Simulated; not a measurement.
The starting structures come from a database of crystals and need not be the phases stable at ambient conditions.

By PBEsol, the system below comes out a metal.

Number of open channels a spin (the run has no spin polarisation) at the Fermi level over the two-dimensional zone of NbH (I4/mmm, not sure to be the ambient phase, 2 atoms a cell, 10.2 Å³ an atom, -8 GPa at this level), current along the normal of (001), in fractions of the in-plane reciprocal vectors; no spin-orbit coupling.

The numbers are results of PBEsol (plane waves, PAW), not measurements.

```
|333330000000399999300000003333|
|333330000000099899000000003333|
|333100000000066566000000000133|
|000000000000066666000000000000|
|000000000000038883000000000000|
|000000000000058685000000000000|
|000000000011135553111000000000|
|000000000111115551111100000000|
|000000001111111511111110000000|
|030000001111111511111110000003|
|999666886551115551115568866699|
|998556866555555555555566865589|
|999666886551115551115568866699|
|999666353311111511111335366699|
|000000001111111511111110000000|
|000000000111115551111100000000|
|000000000011135553111000000000|
|000000000001136663110000000000|
|000000000000038883000000000000|
|000000000000066666000000000000|
|333100000000066566000000000133|
|333310000000066566000000001333|
|333330000000399999300000003333|
|333330000000099999000000003333|
```
Scale: ten equal steps from 0 (start of '0') to 6 (end of '9'), in the order '0123456789'; x runs from -0.500 to 0.467, y from -0.500 (bottom) to 0.467 (top).

Q: The cell's area is 10.33 Å². Estimate the mean number of channels and the conductance per area of one spin.

A: Mean 1.32 channels, 52 % of the zone closed; G/A = 3.874 × 10⁻⁵ S × 1.32 / 10.33 Å² = 0.50 × 10¹⁵ S/m².
